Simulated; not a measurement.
Density of states of As2Pt (Pa-3, 12 atoms in the cell).

```yaml
crystal:
  lattice:
    - [6.07324, 0.00000, 0.00000]
    - [0.00000, 6.07324, 0.00000]
    - [0.00000, 0.00000, 6.07324]
  atoms:
    - { symbol: As, position: [0.38409, 0.38409, 0.38409] }
    - { symbol: As, position: [0.61591, 0.61591, 0.61591] }
    - { symbol: As, position: [0.11591, 0.61591, 0.88409] }
    - { symbol: As, position: [0.88409, 0.38409, 0.11591] }
    - { symbol: As, position: [0.88409, 0.11591, 0.61591] }
    - { symbol: As, position: [0.11591, 0.88409, 0.38409] }
    - { symbol: As, position: [0.61591, 0.88409, 0.11591] }
    - { symbol: As, position: [0.38409, 0.11591, 0.88409] }
    - { symbol: Pt, position: [0.00000, 0.00000, 0.00000] }
    - { symbol: Pt, position: [0.50000, 0.00000, 0.50000] }
    - { symbol: Pt, position: [0.50000, 0.50000, 0.00000] }
    - { symbol: Pt, position: [0.00000, 0.50000, 0.50000] }
```

Level of theory: PBEsol, PAW files made with PBE (plane waves).

SCF settings: basis.ecutwfc = 420 eV; kpoints.mp_grid.grid = 4 4 4; hamiltonian.xc = pbesol; hamiltonian.pseudopotentials = {kind: paw} (the program's default PAW files); scf.occupations.method = gaussian; scf.occupations.width = 0.1 eV. Keys of the DOS step: output.dos.nscf_kmesh.grid = 6 6 6.

The starting cell comes from a database of computed structures (which also holds hypothetical and non-ambient phases and stackings), without a prior relaxation at this level. Its lattice was rescaled by a random factor within 2.5 % of one. Spin-orbit coupling is off. Spin polarisation is off.

Total DOS (both spins), as means of the tabulated values in each energy bin; the zero is the program's Fermi level or highest filled level, and the curve is cut to this window:

```json
[
 {"E (eV)": "-7.80", "states/eV/cell": "0.00"},
 {"E (eV)": "-7.40", "states/eV/cell": "0.00"},
 {"E (eV)": "-7.00", "states/eV/cell": "0.00"},
 {"E (eV)": "-6.60", "states/eV/cell": "0.00"},
 {"E (eV)": "-6.20", "states/eV/cell": "10.6"},
 {"E (eV)": "-5.80", "states/eV/cell": "9.19"},
 {"E (eV)": "-5.40", "states/eV/cell": "16.7"},
 {"E (eV)": "-5.00", "states/eV/cell": "6.41"},
 {"E (eV)": "-4.60", "states/eV/cell": "8.18"},
 {"E (eV)": "-4.20", "states/eV/cell": "13.6"},
 {"E (eV)": "-3.80", "states/eV/cell": "15.2"},
 {"E (eV)": "-3.40", "states/eV/cell": "21.1"},
 {"E (eV)": "-3.00", "states/eV/cell": "14.1"},
 {"E (eV)": "-2.60", "states/eV/cell": "6.21"},
 {"E (eV)": "-2.20", "states/eV/cell": "8.68"},
 {"E (eV)": "-1.80", "states/eV/cell": "10.1"},
 {"E (eV)": "-1.40", "states/eV/cell": "4.45"},
 {"E (eV)": "-1.00", "states/eV/cell": "8.55"},
 {"E (eV)": "-0.60", "states/eV/cell": "6.08"},
 {"E (eV)": "-0.20", "states/eV/cell": "0.84"},
 {"E (eV)": "0.20", "states/eV/cell": "0.06"},
 {"E (eV)": "0.60", "states/eV/cell": "3.00"},
 {"E (eV)": "1.00", "states/eV/cell": "6.32"}
]
```

Keys are those of the program.
